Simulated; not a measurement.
A 2x1 cell of the 1x1 (110) surface of zinc-blende GaAs (cut with top plane As + Ga), relaxed from a rattled start

The numbers are results of PBE (plane waves to 420 eV, PAW), not measurements.

Set-up: 20 atoms, 8.6 Å thick at the start (thin: gaps and levels are the slab's own); mesh 3x4x1; 0.01 eV smearing; dipole correction on; 8 atoms held, the rest relaxed; no symmetry held; no spin, no spin-orbit, no U.

- energy released by relaxation = 0.53 eV
- energy gained against the symmetric clean supercell = 0.000 eV
- cost = very roughly 12 core-minutes
